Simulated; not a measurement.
(SiC)3/(GaN)1 wurtzite (10-10) superlattice on SiC (SiC held in this type, which need not be the stable form)

A (10-10) superlattice of 3 layers of SiC and 1 of GaN (both in the wurtzite type), in-plane lattice that of SiC; the cell holds Si6C6Ga2N2 (SiC held in this type, which need not be the stable form).

Calculation: PBE (plane waves to 420 eV, PAW). Scalar-relativistic, without spin–orbit coupling; PBE gaps are too small against experiment. Its k-point mesh 8×5×2, Fermi–Dirac width 0.01 eV.

- period: 10.84 Å
- in-plane lattice vector: 3.092 Å
- strain of bulk GaN held on this lattice, in plane and along the normal: -3.92 and -3.23 %, then +2.36 %
- PBE gap of the superlattice over the mesh and listed points off it: 2.85 eV

```yaml
crystal:
  lattice:
    - [3.09193, 0.00000, 0.00000]
    - [0.00000, 5.07423, 0.00000]
    - [0.00000, 0.00000, 10.84360]
  atoms:
    - { symbol: Si, position: [0.00000, 0.99991, 0.99923] }
    - { symbol: C, position: [0.00000, 0.36856, 0.00316] }
    - { symbol: Si, position: [0.50000, 0.49417, 0.08235] }
    - { symbol: C, position: [0.50000, 0.86969, 0.07840] }
    - { symbol: Si, position: [0.50000, 0.99464, 0.24435] }
    - { symbol: C, position: [0.50000, 0.37047, 0.24749] }
    - { symbol: Si, position: [0.00000, 0.49464, 0.32914] }
    - { symbol: C, position: [0.00000, 0.87047, 0.32601] }
    - { symbol: Si, position: [0.00000, 0.99417, 0.49114] }
    - { symbol: C, position: [0.00000, 0.36969, 0.49509] }
    - { symbol: Si, position: [0.50000, 0.49991, 0.57426] }
    - { symbol: C, position: [0.50000, 0.86856, 0.57033] }
    - { symbol: Ga, position: [0.50000, 0.00846, 0.74171] }
    - { symbol: N, position: [0.50000, 0.39810, 0.73234] }
    - { symbol: Ga, position: [0.00000, 0.50846, 0.83179] }
    - { symbol: N, position: [0.00000, 0.89810, 0.84115] }
```
